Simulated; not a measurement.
This concerns the formation energy of CaC6 (R-3m) from the elements. Reaction: Ca (fcc) + 6 C (graphite) → CaC6 (R-3m). Negative: the products are lower in energy. The value is per atom of the solid.

CaC6 (R-3m), 7 atoms in the cell; this is a structure built by hand that this text hasn't matched to a measured one, k-point mesh 10×10×10 on the run's own vectors.
```
CaC6
1.0
   -2.16603     3.75168     0.00000
   -4.33207     0.00000     0.00000
   -2.16603     1.25056     4.43335
C Ca
6 1
Direct
  0.00000   0.33321   0.00000
  0.33321   0.66679   0.00000
  0.66679   0.00000   0.00000
  0.66679   0.33321   0.00000
  0.33321   0.00000   0.00000
  0.00000   0.66679   0.00000
  0.50000   0.50000   0.50000
```

Ca (fcc, Fm-3m), 1 atom in the cell, k-point mesh 18×18×18 on the run's own vectors. Conventional cell: a = 5.437 Å, b = 5.437 Å, c = 5.437 Å, α = 90.00°, β = 90.00°, γ = 90.00°.

C (graphite, P6₃/mmc), 4 atoms in the cell, k-point mesh 18×18×6 on the run's own vectors. Conventional cell: a = 2.4650 Å, b = 2.4650 Å, c = 6.7419 Å, α = 90.00°, β = 90.00°, γ = 120.00°.

All numbers come from an electronic-structure code, plane waves with PAW, the program's default PAW set, cutoff 420 eV, 500 eV for r2SCAN. The structures are at rest with PBE+D3(BJ); other levels are single points on them. Neutral cells; Fermi-Dirac smearing of at most 0.10 eV in the solids, energies taken to zero width. The lattices are those relaxed with PBE+D3(BJ), so at other levels the solids can be strained, which adds to the spread. A dispersion term (D3(BJ), or D4 for r2SCAN) was computed beside these levels and is taken off wherever the name lacks it. No zero-point or thermal terms. Cells are local rest points, mostly with their start's symmetry.

### Question
What value does PBE give?

### Answer
-0.04 eV/atom, for Ca (fcc) + 6 C (graphite) → CaC6 (R-3m).

### Question
List the value at the remaining levels and say how far they part.

### Answer
```tsv
Functional	value (eV/atom)	less PBE
PBE+D3(BJ)	-0.04	0.00
r2SCAN	-0.07	-0.03
```

The levels span 0.03 eV/atom, from r2SCAN (-0.07) to PBE (-0.04).
